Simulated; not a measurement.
**The (111) surface of fcc Pd in its 1x1 cell, outermost plane spacing 2.28 Å in the ideal cut**

Computed with PBE (plane waves to 420 eV, PAW).

Slab: 7 atoms, 13.7 Å thick at the start; k 15x15x1, smearing 0.1 eV, dipole-corrected; all atoms relaxed; start symmetry kept, larger cells not searched; no spin, no spin-orbit, no U.

```yaml
surface energy (mean of both faces): 1.36 J/m²
surface_energy_before_relaxation: 1.36 J/m²
work_function_of_the_top_face: 5.22 eV
energy_released_by_relaxation: 0.000 eV
cost: about 100 core-seconds (a rough figure)
```
